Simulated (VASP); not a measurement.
## InSb: energy against volume

InSb (zinc blende, F-43m, 33.567 Å³/atom and stress up to 0.07 GPa in the relaxed cell, cube axes along x, y and z) under an equal strain ε along all three axes. LDA in VASP (plane waves, PAW), 480 eV, 8×8×8 Γ-centred mesh, Methfessel-Paxton smearing 0.10 eV; ions are relaxed, or left where forces stay under 0.02 eV/Å, within the symmetry of each cell.

Here V stands for volume and E for E less E0.

| volume (Å³/atom) | E less E0 (meV/atom) | pressure (GPa) |
|---|---|---|
| 31.593 | 20.31 | 3.34 |
| 32.079 | 11.48 | 2.44 |
| 32.570 | 5.21 | 1.60 |
| 33.066 | 1.43 | 0.80 |
| 33.567 | 0.00 | 0.07 |
| 34.073 | 0.79 | -0.61 |
| 34.584 | 3.68 | -1.24 |
| 35.101 | 8.53 | -1.82 |
| 35.622 | 15.24 | -2.35 |
| 36.680 | ? | ? |

Taking the third-order Birch-Murnaghan form, a cubic in V^(-2/3) for E over the 9 complete rows: With u = V^(-2/3) - 0.0961, the rows have u = 0.0039628, 0.0029496, 0.0019516, 0.0009686, 0.0000004, -0.0009534, -0.0018930, -0.0028203, -0.0037321. Least squares gives E = 0.009 + 314.3·u + 1195572·u² + 4681108·u³. Residuals (row less fit): -0.011, 0.022, -0.001, -0.009, -0.009, -0.002, 0.013, 0.003, -0.005; standard error 0.014 (degrees of freedom: 5). Its minimum lies at u = -0.0001315, so V0 = (0.0959685)^(-3/2) = 33.64. There d²E/du² = 2387000 and d³E/du³ = 2.809e7, so B0 = (4/9) × 33.64^(-7/3) × 2387000 × 0.160218 = 46.5 GPa (the last factor turns the table's units into GPa).

Problem. Estimate the missing E (V = 36.680); what did the run itself give?

Solution. u = -0.0055169, so E = 0.009 + 314.3 × (-0.0055169) + 1195572 × (-0.0055169)² + 4681108 × (-0.0055169)³ = 33.878 meV/atom. The calculation gives 33.83 meV/atom, 0.048 meV/atom below the prediction (0.1 % of the range of E in the table). The row lies outside the fitted rows, so this is an extrapolation. From the scatter of the fitted rows alone, a prediction at this place has a standard error of 0.057 meV/atom, so the miss is 0.8 times that.

This level leaves no gap over 0.05 eV at strain -1.50, -1.00, -0.50, 0.00, 0.50, 1.00, 1.50, 2.00, 3.00 %. Spin-orbit coupling is left out, which can shift these values for the heavy elements here. Other structures, which can take over under pressure, weren't tried. The same form fitted to the pressure column gives B0' = 4.7. Rows are the converged runs of the series near zero and its far end; series whose fitted rows scatter by over a few per cent of the range, as at a crossing or softening among them, aren't shown in this form.
